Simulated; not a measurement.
The reference is SnS2 in the rutile structure (space group P4_2/mnm, No. 136; a = 6.071 Å, c = 3.787 Å; a hypothetical phase, not in the database extracts checked).

Computed with PBEsol (PAW; 420 eV plane waves; no spin-orbit coupling), earlier PAW set.

For the base:

- c/a ratio = 0.624
- Shortest interatomic distance = 2.518 Å
- Density = 4.35 g/cm³

It is then changed as follows: full substitution S → Pt, then cell and atoms are relaxed.

**Question.** How does this affect the c/a ratio?

**Answer.** The c/a ratio grows by 0.182 to 0.806.

**Question.** What happens to the shortest interatomic distance?

**Answer.** The shortest interatomic distance grows by 0.004 Å to 2.522 Å.

**Question.** Estimate the effect on the density.

**Answer.** The density grows by 8.26 g/cm³, from 4.35 g/cm³ to 12.61 g/cm³.

Whether these cells are dynamically stable was not tested. As relaxed here, SnPt2 is a hypothetical phase, not in the database extracts checked. All final runs are without spin polarisation. SnPt2 changed shape or symmetry markedly on relaxing and may have left the parent's structure type.
